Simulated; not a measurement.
## Several settings converged on the (110) slab of InP (cut from a parent of space group no. 216; 8 atoms in the cell)

```
CELL_PARAMETERS angstrom
      5.85239     0.00000     0.00000
      0.00000     4.13826     0.00000
      0.00000     0.00000    20.20741
ATOMIC_POSITIONS crystal
  In 0.00000 0.25000 0.44880
  In 0.50000 0.75000 0.34641
  In 0.00000 0.25000 0.65359
  In 0.50000 0.75000 0.55120
  P  0.25000 0.25000 0.34641
  P  0.75000 0.75000 0.44880
  P  0.25000 0.25000 0.55120
  P  0.75000 0.75000 0.65359
```

Base method: LDA (PW92), default PAW files made with PBE (plane waves).

Base settings: basis.ecutwfc = 420 eV; kpoints.mp_grid.grid = 3 5 1; hamiltonian.xc = lda; hamiltonian.pseudopotentials = {kind: paw} (the program's default PAW files); scf.occupations.method = fermi_dirac; scf.occupations.width = 0.02 eV.

The count of work is k-points × plane waves × bands × iterations; it is no time. Core times come from one kind of shared machine, to one figure; runs under 30 s give none.

**The k-point mesh**

Only quantities that move along the ladder and can be compared are tabulated.

```tsv
kpoints.mp_grid.grid	free energy less the last step's (meV/atom)	largest difference of a force vector from the last step's (eV/Å)	count of work / last	core time / last (rough)
1 2 1	141.29	0.489	0.042	–
2 2 1	144.88	0.210	0.083	–
2 3 1	36.13	0.035	0.083	–
3 3 1	37.12	0.065	0.083	–
3 4 1	10.86	0.021	0.12	–
3 5 1	4.18	0.020	0.12	–
4 5 1	3.49	0.012	0.19	–
4 6 1	1.15	0.007	0.25	–
5 7 1	0.45	0.004	0.25	0.4
6 8 1	0.20	0.002	0.42	–
7 9 1	0.10	0.001	0.42	0.6
8 11 1	0.02	0.000	0.62	1.0
9 13 1	0.00	0.000	0.73	1
11 15 1	0.00	0.000	1.0	1
```

Coarsest kpoints.mp_grid.grid that holds the free energy within 2 meV/atom of the last step, with all finer ones: 4 6 1, at 0.25 of the last step's count of work; the step before is off by 3.5 meV/atom.

Coarsest kpoints.mp_grid.grid that holds the forces within 0.005 eV/Å of the last step, with all finer ones: 5 7 1, at 0.25 of the last step's count of work and about 0.4 of the last step's time; the step before is off by 0.007 eV/Å.

Two neighbours can agree and both be off: 2 3 1 and 3 3 1 differ by 0.99 meV/atom in the free energy, yet lie about 37 meV/atom from the last step.

**The depth of the slab**

On a (110) slab of InP (cut from a parent of space group no. 216; 4 atoms in the cell), and deeper slabs.

Surface energy = (E_slab − N e_bulk)/2A, with e_bulk from the bulk crystal on its finest mesh (220 k-points); errors per atom of slab and bulk, whose meshes differ, grow with N.

The mesh stays at the base's, so the ladder's end is converged at best in this setting alone.

Only quantities that move along the ladder and can be compared are tabulated.

| atoms | unrelaxed surface energy (J/m²) | gap on the mesh (eV) | count of work / last | core time / last (rough) |
|---|---|---|---|---|
| 4 | 0.991 | 1.019 | 0.044 | – |
| 8 | 1.169 | 0.544 | 0.13 | – |
| 12 | 1.205 | 0.422 | 0.25 | – |
| 16 | 1.218 | 0.380 | 0.40 | 0.3 |
| 20 | 1.225 | 0.321 | 0.57 | 0.5 |
| 24 | 1.231 | 0.301 | 0.77 | 0.6 |
| 28 | 1.237 | 0.296 | 1.0 | 1 |

Smallest size that holds the gap on the mesh within 0.1 eV of the last step, with all finer ones: 16, at 0.40 of the last step's count of work and about 0.3 of the last step's time; the step before is off by 0.13 eV.

Smallest size that holds the unrelaxed surface energy within 0.1 J/m² of the last step, with all finer ones: 8, at 0.13 of the last step's count of work; the step before is off by 0.25 J/m².

On the base run: the starting cell has typed, rounded lattice constants, without a prior relaxation at this level. The slab is cut from that crystal, and its faces are unrelaxed. Its lattice was rescaled by up to half a per cent. Spin polarisation is off, though cut faces can carry moments; a gap of a slab can lie between surface states. In the base run, forces exceed 1 eV/Å.

Keys are those of the program.
